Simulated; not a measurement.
```
CELL_PARAMETERS angstrom
      0.00345     6.46181     6.46181
      6.46527     0.00000     6.46527
      6.46527     6.46527     0.00000
ATOMIC_POSITIONS crystal
  Cd 0.99999 0.00000 0.00000
  Cd 0.98498 0.00423 0.50540
  Cd 0.98498 0.50540 0.00423
  Cd 0.98498 0.50540 0.50540
  Cd 0.51081 0.99039 0.99039
  Cd 0.51081 0.99039 0.50842
  Cd 0.51081 0.50842 0.99039
  Cd 0.51267 0.49578 0.49578
  Te 0.12708 0.12523 0.12523
  Te 0.12708 0.12523 0.62246
  Te 0.12708 0.62246 0.12523
  Te 0.12637 0.62454 0.62454
  Te 0.62235 0.12588 0.12588
  Se 0.62334 0.12620 0.62523
  Se 0.62334 0.62523 0.12620
  Se 0.62334 0.62523 0.62523
```

The mixing enthalpy is taken against the end members in the zinc blende type (which need not be the stable form of CdSe), relaxed in the same cell and mesh.

Calculation: PBE (plane waves to 420 eV, PAW). No spin–orbit coupling; with elements this heavy it can move edges by tenths of an eV. Its k-point mesh 4×4×4, Fermi–Dirac width 0.01 eV.

### Question
Give the composition and order of this alloy cell, and its volume, bond lengths, mixing enthalpy and gap.

### Answer
A 16-atom cell of Cd(Se,Te) started in the zinc blende structure, site fractions Se 0.375, Te 0.625, short-range order -0.07 in the first shell of the mixed sites (0 is random, a negative value favours unlike neighbours), space group R3m at the end, an ordered arrangement that its symmetry holds.
```
Quantity                                                                                                Value
----------------------------------------------------------  -------------------------------------------------
volume per atom                                                                                      33.75 Å³
Cd–Te bonds                                                      2.844 Å on average, from 2.817 to 2.882 (20)
Cd–Se bonds                                                      2.729 Å on average, from 2.698 to 2.761 (12)
mixing enthalpy per site of the mixed sublattice                                                       31 meV
departure of the mean lattice parameter from Vegard's line  under 0.15 %, inside the noise of the relaxations
PBE gap over the mesh and listed points off it                                                        0.25 eV
gap bowing from this cell (PBE)                                                                        1.3 eV
```
